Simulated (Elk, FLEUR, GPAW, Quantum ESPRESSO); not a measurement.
# One structure in several programs: LiGd3 (P6_3/mmc, 8 atoms in the cell)

Self-consistent single point.

```xyz
8
Lattice="7.0464 0.0000 0.0000 -3.5232 6.1024 0.0000 0.0000 0.0000 5.5788" Properties=species:S:1:pos:R:3 pbc="T T T"
Li     0.0000     4.0682     4.1841
Li     3.5232     2.0341     1.3947
Gd     0.0000     2.0727     1.3947
Gd     3.5232     4.0296     4.1841
Gd     5.2514     1.0364     4.1841
Gd    -1.7282     5.0660     1.3947
Gd     1.7282     5.0660     1.3947
Gd     1.7950     1.0364     4.1841
```
Moments meant for the start (each program seeds them in its own way; μB, in the order of the atoms Li Li Gd Gd Gd Gd Gd Gd): 0.0 0.0 7.0 7.0 7.0 7.0 7.0 7.0.

All programs got the same cell, k-point mesh and kind of occupations, and the same starting moments (in FLEUR's words: jspins = 2; fermiSmearingEnergy = 0.00367493 Htr; mesh (inpgen div1-3) = 3 3 3); potentials, basis and cutoffs are each program's usual ones.

```tsv
code	model	size of the net moment (μB/atom)	k-points	cutoff
FLEUR	LDA (Vosko-Wilk-Nusair), all-electron FLAPW (FLEUR), scalar-relativistic valence	5.82	6	Kmax 3.8 1/bohr
Quantum ESPRESSO	LDA (PZ), SSSP 1.1.2 efficiency (PBE) pseudopotentials	2.75	6	50 Ry
Elk	LDA (PW92), all-electron FP-LAPW, Elk's shipped species files, APW+lo basis with extra local orbitals	5.76	8	rgkmax 8
GPAW	LDA (Perdew-Wang 92), GPAW PAW datasets LDA (gpaw-data 1.0.1)	5.84	6	850 eV
```

Quantum ESPRESSO's run had 68 bands per spin for its 114 valence electrons.

The spread over the programs that give each value: size of the net moment within 3.09 μB/atom.

The starting cell comes from a database of computed structures (which also holds hypothetical and non-ambient phases and stackings), without a prior relaxation at this level. On FLEUR's run: Spin-orbit coupling is off. The magnetic order is the one reached from the typed start; others were not searched systematically. With U or open f shells several self-consistent states can exist. The f electrons are in the valence without U or exact exchange, which can misplace them near the Fermi level. Spin-orbit terms, which matter for f shells, are left out. Values depend on the basis (sphere radii, cutoffs, local orbitals), which need not be converged.

Task: Why do the programs differ, and what cannot be compared?

Result: Quantum ESPRESSO's run had too few bands: its net moment of 22 μB per cell is the most that 114 electrons can give with 68 bands per spin, so the larger moment of the other programs was out of its reach. Its 2.75 μB/atom therefore can't be compared with the other three values and says nothing about the potentials' accuracy. The small differences among the other three can come from the potentials, where these differ, and from what each basis and cutoff leave unconverged. The valence holds different numbers of electrons (FLEUR 110, Quantum ESPRESSO 114, GPAW 110). The zero of total energies and Fermi levels follows the potentials and each program's conventions, so they are not compared here. FLEUR and Elk treat all electrons, but the usual bases taken here (sphere radii, linearisation, local orbitals, empty states) were not tested for convergence, so the values are no reference for the others. The same LDA comes in different parametrisations, which differ slightly. Site moments depend on each program's spheres or projections; the total moment of the cell does not. The programs reduce the same mesh by symmetry to different extents, which changes the work and not the result.

Left out of this page: unnamed code (with a known weakness of the program).
